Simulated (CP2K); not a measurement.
# A self-consistent single point of Cs (Im-3m, 1 atom in the cell) with CP2K

Method of the run: PBEsol, GPW, DZVP-MOLOPT-SR-GTH basis, GTH-PBE potentials (GTH_POTENTIALS) run with CP2K 2026.2.

Input as run:

```
&GLOBAL
  PROJECT bulk
  RUN_TYPE ENERGY_FORCE
  PRINT_LEVEL LOW
&END GLOBAL
&FORCE_EVAL
  METHOD Quickstep
  STRESS_TENSOR ANALYTICAL
  &DFT
    BASIS_SET_FILE_NAME BASIS_MOLOPT
    POTENTIAL_FILE_NAME GTH_POTENTIALS
    &QS
      METHOD GPW
      EPS_DEFAULT 1E-10
    &END QS
    &MGRID
      CUTOFF 500
      REL_CUTOFF 50
      NGRIDS 5
    &END MGRID
    &SCF
      SCF_GUESS ATOMIC
      EPS_SCF 1E-7
      MAX_SCF 100
      ADDED_MOS 4
      &DIAGONALIZATION
        ALGORITHM STANDARD
      &END DIAGONALIZATION
      &MIXING
        METHOD BROYDEN_MIXING
        ALPHA 0.3
        NBUFFER 8
      &END MIXING
      &SMEAR ON
        METHOD GAUSSIAN
        SIGMA [eV] 0.1
      &END SMEAR
    &END SCF
    &KPOINTS
      SCHEME MACDONALD 4 4 4 0.125 0.125 0.125
    &END KPOINTS
    &XC
      &XC_FUNCTIONAL
        &PBE
          PARAMETRIZATION PBESOL
        &END PBE
      &END XC_FUNCTIONAL
    &END XC
    &PRINT
      &MO
        EIGENVALUES T
        OCCUPATION_NUMBERS T
        NDIGITS 8
        FILENAME mo
        &EACH
          QS_SCF 0
        &END EACH
        ADD_LAST NUMERIC
      &END MO
      &MULLIKEN OFF
      &END MULLIKEN
    &END PRINT
  &END DFT
  &SUBSYS
    &CELL
      ABC 5.25634100 5.25634128 5.25634160
      ALPHA_BETA_GAMMA 109.47121663 109.47122218 109.47122341
      PERIODIC XYZ
    &END CELL
    &COORD
      SCALED
      Cs       0.00000000     0.00000000     0.00000000
    &END COORD
    &KIND Cs
      BASIS_SET DZVP-MOLOPT-SR-GTH
      POTENTIAL GTH-PBE-q9
    &END KIND
  &END SUBSYS
  &PRINT
    &FORCES ON
    &END FORCES
    &STRESS_TENSOR ON
    &END STRESS_TENSOR
  &END PRINT
&END FORCE_EVAL
```

The program printed (abridged):

```
 GLOBAL| Method name                                                        CP2K
 GLOBAL| Project name                                                       bulk
 GLOBAL| Run type                                                   ENERGY_FORCE

 TOTAL NUMBERS AND MAXIMUM NUMBERS

  Total number of            - Atomic kinds:                                   1
                             - Atoms:                                          1
                             - Shell sets:                                     1
                             - Shells:                                         6
                             - Primitive Cartesian functions:                  6
                             - Cartesian basis functions:                     15
                             - Spherical basis functions:                     14

  Maximum angular momentum of- Orbital basis functions:                        2
                             - Local part of the GTH pseudopotential:          2
                             - Non-local part of the GTH pseudopotential:      3

 SCF PARAMETERS         Density guess:                                    ATOMIC
                        max_scf:                                             100
                        max_diis:                                              4
                        eps_scf:                                        1.00E-07
                        eps_diis:                                       1.00E-01
                        eps_eigval:                                     1.00E-05
                        level_shift [a.u.]:                             0.000000
                        added MOs                                         4    0
                        Mixing method:                            BROYDEN_MIXING
                                                charge density mixing in g-space
                        Smear method:                                   GAUSSIAN
                        Smearing width (sigma) [a.u.]:                  3.67E-03
                        Accuracy threshold:                             1.00E-10
                        No outer SCF

 Extrapolation method: initial_guess

 Number of electrons:                                                          9
 Number of occupied orbitals:                                                  5
 Number of molecular orbitals:                                                 9

 Number of orbital functions:                                                 14
 Number of independent orbital functions:                                     14

 SCF WAVEFUNCTION OPTIMIZATION

  Step     Update method      Time    Convergence         Total energy    Change
     1 NoMix/Diag. 0.30E+00      -     2.09700604       -20.1151847485 -2.01E+01
     2 Broy./Diag. 0.30E+00      -     0.00476999       -20.1225253637 -7.34E-03
     3 Broy./Diag. 0.30E+00      -     0.01294522       -20.0908768496  3.16E-02
     4 Broy./Diag. 0.30E+00      -     0.00071227       -20.0832709177  7.61E-03
     5 Broy./Diag. 0.30E+00      -     0.00015515       -20.0844850087 -1.21E-03
     6 Broy./Diag. 0.30E+00      -     0.00002149       -20.0846685457 -1.84E-04
     7 Broy./Diag. 0.30E+00      -     0.00001333       -20.0847072599 -3.87E-05
     8 Broy./Diag. 0.30E+00      -     0.00000013       -20.0847057497  1.51E-06
     9 Broy./Diag. 0.30E+00      -     0.00000013       -20.0847024131  3.34E-06
    10 Broy./Diag. 0.30E+00      -     9.0660E-09       -20.0847024356 -2.25E-08

  *** SCF run converged in    10 steps ***

  Electronic density on regular grids:         -9.0000000000        0.0000000000
  Core density on regular grids:                8.9999999987       -0.0000000013
  Total charge density on r-space grids:       -0.0000000013
  Total charge density g-space grids:          -0.0000000013

  Overlap energy of the core charge distribution:               0.00000000000000
  Self energy of the core charge distribution:                -42.31421876608173
  Core Hamiltonian energy:                                      8.15872030937553
  Hartree energy:                                              17.16245606852767
  Exchange-correlation energy:                                 -3.09086615173328
  Smearing free energy correction:                             -0.00079389565310
  Fermi energy:                                                 0.06742753832006

  Total energy:                                               -20.08470243556128
  Total energy (extrapolated to sigma->0):                    -20.08430548773473

 ENERGY| Total FORCE_EVAL ( QS ) energy [hartree]            -20.084702462663252

 FORCES| Atomic forces [hartree/bohr]
 FORCES|   Atom     x               y               z               |f|
 FORCES|      1 -8.25193689E-15  6.39041825E-16  7.26131606E-16   8.30843572E-15
 FORCES| Sum    -8.25193689E-15  6.39041825E-16  7.26131606E-16
 FORCES| Total atomic force                                       8.30843572E-15

 STRESS| Analytical stress tensor [bar]
 STRESS|                        x                   y                   z
 STRESS|      x        1.28306280699E+03  -5.02230153280E-02  -5.34282297132E-02
 STRESS|      y       -5.02230153280E-02   1.28308279930E+03  -7.39003313828E-02
 STRESS|      z       -5.34282297132E-02  -7.39003313828E-02   1.28295099411E+03
 STRESS| 1/3 Trace                                             1.28303220013E+03
```

The run converged in 10 iterations.

The starting cell has typed, rounded lattice constants, without a prior relaxation at this level. Its lattice was rescaled by up to half a per cent. Values carry the incompleteness of an atom-centred basis. The potentials were made for another functional than the one used.
